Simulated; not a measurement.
Step 2 of the relaxation of Ta vacancy + As vacancy in TaAs (I4_1md), charge 0: positions (Å) and forces (eV/Å). Method: PBE, PAW (plane waves to 420 eV). 4×4×3 shifted k-points, no spin polarisation. The relaxation began from host sites. No random moves were made, so the site's symmetry is held.

```
70
Lattice="10.3889 0.0000 0.0000 0.0000 10.3889 0.0000 0.0000 0.0000 11.7340" Properties=species:S:1:pos:R:3:forces:R:3 pbc="T T T"
Ta     0.0000     1.8107     8.7775    0.0000   -0.2284   -0.0426
Ta     1.7302     0.0171     2.9053   -0.0383   -0.1853    0.1874
Ta     1.7308     1.7268    -0.0100   -0.0031    0.0042   -0.0044
As     0.0000     0.0260     0.9895    0.0000   -0.0779   -0.1822
As     1.7008    -0.0029     9.7379   -0.0780   -0.0036   -0.0813
As     1.6948     1.6565     6.7512   -0.0434    0.0711    0.0933
Ta     0.0000     3.4355     5.8418    0.0000   -0.0356    0.0506
Ta     0.0000     5.1908     8.7937    0.0000    0.0041    0.1162
Ta     1.6954     3.4397     2.9758    0.1453    0.0222   -0.0770
Ta     1.7260     5.1889     0.0061    0.0096   -0.0052    0.0967
As     0.0000     3.4332     1.0162    0.0000    0.0423   -0.2203
As     0.0000     5.1694     3.9141    0.0000    0.2982   -0.0138
As     1.7358     3.4715     9.7707    0.0483   -0.0358   -0.0025
As     1.7252     5.1770     6.8401    0.1267   -0.0103    0.0278
Ta     0.0000     6.9103     5.8819    0.0000    0.1472   -0.0923
Ta     0.0000     8.5733     8.7695    0.0000    0.2152   -0.0645
Ta     1.6882     6.9612     2.9546    0.0764   -0.0058    0.0833
Ta     1.7237     8.6627    -0.0056   -0.0028    0.0264   -0.0168
As     0.0000     6.9275     0.9590    0.0000    0.0499    0.1156
As     0.0000     8.7634     4.0642    0.0000    0.1519   -0.2287
As     1.7354     6.9146     9.7733    0.0764    0.0187   -0.0235
As     1.7080     8.7318     6.7696   -0.0083   -0.1541    0.2198
Ta     3.5084     0.0023     5.8964   -0.1369   -0.0346   -0.1892
Ta     3.4426     1.7417     8.7744   -0.0875   -0.0599    0.0371
Ta     5.1944     0.0163     2.9286    0.0000   -0.0054    0.0646
Ta     5.1944     1.7332    -0.0039    0.0000   -0.0188    0.0151
As     3.4557    -0.0060     0.9716    0.0781    0.0060   -0.1734
As     3.4084     1.7108     3.9058    0.1777    0.0736    0.0734
As     5.1944     0.0014     9.7552    0.0000   -0.0001   -0.0067
As     5.1944     1.7422     6.8516    0.0000    0.1612    0.0250
Ta     3.4444     3.4469     5.8902    0.0611    0.0463   -0.1388
Ta     3.4718     5.1930     8.8065   -0.0323    0.0050   -0.0306
Ta     5.1944     3.4505     2.9469    0.0000   -0.0212    0.0403
Ta     5.1944     5.1896     0.0074    0.0000   -0.0151    0.0738
As     3.4485     3.4632     0.9943    0.0218   -0.0136   -0.0140
As     3.4424     5.1864     3.8940    0.0025    0.0761    0.0730
As     5.1944     3.4585     9.7621    0.0000   -0.0386    0.0708
As     5.1944     5.1924     6.8271    0.0000   -0.0016   -0.0344
Ta     3.4422     6.9352     5.8855   -0.0089   -0.0219   -0.1318
Ta     3.4502     8.6425     8.7836   -0.0309    0.0453    0.0380
Ta     5.1944     6.9279     2.9417    0.0000    0.0233    0.0395
Ta     5.1944     8.6586    -0.0030    0.0000    0.0254    0.0024
As     3.4546     6.9275     0.9828   -0.0309   -0.0067    0.0416
As     3.4407     8.6873     3.9033    0.0899   -0.1114   -0.0243
As     5.1944     6.9265     9.7644    0.0000    0.0124    0.0585
As     5.1944     8.6462     6.8411    0.0000   -0.1810    0.0848
Ta     6.8805     0.0023     5.8964    0.1369   -0.0346   -0.1892
Ta     6.9463     1.7417     8.7744    0.0875   -0.0599    0.0371
Ta     8.6586     0.0171     2.9053    0.0383   -0.1853    0.1874
Ta     8.6581     1.7268    -0.0100    0.0031    0.0042   -0.0044
As     6.9332    -0.0060     0.9716   -0.0781    0.0060   -0.1734
As     6.9805     1.7108     3.9058   -0.1777    0.0736    0.0734
As     8.6880    -0.0029     9.7379    0.0780   -0.0036   -0.0813
As     8.6941     1.6565     6.7512    0.0434    0.0711    0.0933
Ta     6.9445     3.4469     5.8902   -0.0611    0.0463   -0.1388
Ta     6.9171     5.1930     8.8065    0.0323    0.0050   -0.0306
Ta     8.6935     3.4397     2.9758   -0.1453    0.0222   -0.0770
Ta     8.6629     5.1889     0.0061   -0.0096   -0.0052    0.0967
As     6.9404     3.4632     0.9943   -0.0218   -0.0136   -0.0140
As     6.9464     5.1864     3.8940   -0.0025    0.0761    0.0730
As     8.6531     3.4715     9.7707   -0.0483   -0.0358   -0.0025
As     8.6637     5.1770     6.8401   -0.1267   -0.0103    0.0278
Ta     6.9467     6.9352     5.8855    0.0089   -0.0219   -0.1318
Ta     6.9387     8.6425     8.7836    0.0309    0.0453    0.0380
Ta     8.7007     6.9612     2.9546   -0.0764   -0.0058    0.0833
Ta     8.6652     8.6627    -0.0056    0.0028    0.0264   -0.0168
As     6.9343     6.9275     0.9828    0.0309   -0.0067    0.0416
As     6.9481     8.6873     3.9033   -0.0899   -0.1114   -0.0243
As     8.6535     6.9146     9.7733   -0.0764    0.0187   -0.0235
As     8.6809     8.7318     6.7696    0.0083   -0.1541    0.2198
```

The cell's energy here lies 0.052 eV above the relaxed end, reached after 5 steps.
